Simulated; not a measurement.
## The (100) surface of rutile-type MgF2 in its 1x1 cell (cut with top plane Mg, bottom plane Mg), relaxed from an ideal cut (the real face may reconstruct), outermost plane spacing 0.92 Å in the ideal cut (one of several cuts of this face), with 1 Mg a cell over the bulk's ratio

Calculation: r2SCAN, at the PBE geometry (plane waves to 500 eV, PAW).

Slab: 16 atoms, F10Mg6, 11.7 Å thick at the start; k 8x6x1, smearing 0.025 eV, dipole-corrected; single point; on the structure that PBE left under its start's symmetry; no spin, no spin-orbit, no U. Run so, the slab with its excess Mg is a metal with overlapping bands, and its highest filled level hangs on the k-mesh.

```
Property                                                                                              Value
-------------------------------------------------------------------  --------------------------------------
ionisation potential (bulk valence edge below the top vacuum level)                                10.80 eV
electron affinity (the ionisation potential less the bulk band gap)                                 3.07 eV
gap of the slab on its k-mesh                                                                none (a metal)
highest filled level below the top vacuum level                                                     4.62 eV
cost                                                                 about 70 core-seconds (a rough figure)
```
